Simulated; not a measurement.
Start of a relaxation of Pb(Se,Te) alloy cell Pb8SeTe7 (rock salt start), prepared with a machine-learned potential:

```xyz
16
Lattice="0.0000 6.5261 6.5261 6.5261 0.0000 6.5261 6.5261 6.5261 0.0000" Properties=species:S:1:pos:R:3 pbc="T T T"
Pb    -0.1124     0.0000     0.0000
Pb     3.2630     3.3754     0.0000
Pb     3.2630     0.0000     3.3754
Pb     6.5261     3.2630     3.2630
Pb     0.0000     3.2630     3.2630
Pb     3.2630     6.5261     3.1506
Pb     3.2630     3.1506     6.5261
Pb     6.6385     6.5261     6.5261
Te     3.2630     3.2630     3.2630
Te     6.5261     6.5261     3.2630
Te     6.5261     3.2630     6.5261
Se     9.7891     6.5261     6.5261
Te     3.2630     6.5261     6.5261
Te     6.5261     9.7891     6.5261
Te     6.5261     6.5261     9.7891
Te     9.7891     9.7891     9.7891
```

These are PBE (plane waves to 420 eV, PAW) values and carry that method's errors. Scalar-relativistic, without spin–orbit coupling. Its k-point mesh 4×4×4, Fermi–Dirac width 0.01 eV.

Held fixed: nothing of the cell; free forces relaxed under 0.03 eV/Å.

Question: What does it relax into, and how much energy is released?

Answer: The energy falls by 0.023 eV, and the end has space group Fm-3m, which the start had and the run cannot lower.

```xyz
16
Lattice="0.0000 6.5279 6.5279 6.5279 0.0000 6.5279 6.5279 6.5279 0.0000" Properties=species:S:1:pos:R:3 pbc="T T T"
Pb    -0.0724     0.0000     0.0000
Pb     3.2640     3.3364     0.0000
Pb     3.2640     0.0000     3.3364
Pb     6.5279     3.2640     3.2640
Pb     0.0000     3.2640     3.2640
Pb     3.2640     6.5279     3.1916
Pb     3.2640     3.1916     6.5279
Pb     6.6003     6.5279     6.5279
Te     3.2640     3.2640     3.2640
Te     6.5279     6.5279     3.2640
Te     6.5279     3.2640     6.5279
Se     9.7919     6.5279     6.5279
Te     3.2640     6.5279     6.5279
Te     6.5279     9.7919     6.5279
Te     6.5279     6.5279     9.7919
Te     9.7919     9.7919     9.7919
```
